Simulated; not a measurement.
# TlBr: pressure series

Take TlBr in the CsCl type structure (space group Pm-3m, No. 221; a = 3.840 Å) as the base.

Cell and atoms are relaxed at each pressure.

All numbers come from DFT with LDA, PAW potentials and a 420 eV plane-wave cutoff, scalar-relativistic without spin-orbit coupling.

Notes on the quantities. enthalpy: H = E + PV relative to the base's energy.

```json
[
 {"case": "base", "enthalpy": "–", "lattice parameter a": "3.840 Å", "band gap": "1.37 eV"},
 {"case": "pressure −2 GPa", "enthalpy": "-0.37 eV/atom", "lattice parameter a": "3.932 Å", "band gap": "1.57 eV"},
 {"case": "pressure −1 GPa", "enthalpy": "-0.18 eV/atom", "lattice parameter a": "3.880 Å", "band gap": "1.46 eV"},
 {"case": "pressure 0.9 GPa", "enthalpy": "+0.16 eV/atom", "lattice parameter a": "3.807 Å", "band gap": "1.29 eV"},
 {"case": "pressure 2.1 GPa", "enthalpy": "+0.36 eV/atom", "lattice parameter a": "3.770 Å", "band gap": "[?]"},
 {"case": "pressure 4.5 GPa", "enthalpy": "+0.75 eV/atom", "lattice parameter a": "3.710 Å", "band gap": "0.90 eV"},
 {"case": "pressure 9 GPa", "enthalpy": "+1.44 eV/atom", "lattice parameter a": "3.625 Å", "band gap": "0.45 eV"},
 {"case": "pressure 15 GPa", "enthalpy": "+2.30 eV/atom", "lattice parameter a": "3.542 Å", "band gap": "zero"},
 {"case": "pressure 22.5 GPa", "enthalpy": "+3.31 eV/atom", "lattice parameter a": "3.465 Å", "band gap": "zero"},
 {"case": "pressure 30 GPa", "enthalpy": "+4.26 eV/atom", "lattice parameter a": "[?]", "band gap": "zero"}
]
```

Q: Some entries are withheld; estimate them.

A: 
- pressure 2.1 GPa, band gap: 1.19 eV
- pressure 30 GPa, lattice parameter a: 3.400 Å

A case with no gap was solved on a k-mesh chosen for an insulator, which is coarse for it. Spin-orbit coupling, missing from the scalar runs, can matter with Tl. Load acts through the strain it causes; cell and atoms are relaxed under it. No phonon test of stability was made. Competing high-pressure phases were not computed. The final runs are not spin-polarised. The zero or small gap of TlBr under pressure 15 GPa and TlBr under pressure 22.5 GPa can change with the level of theory.
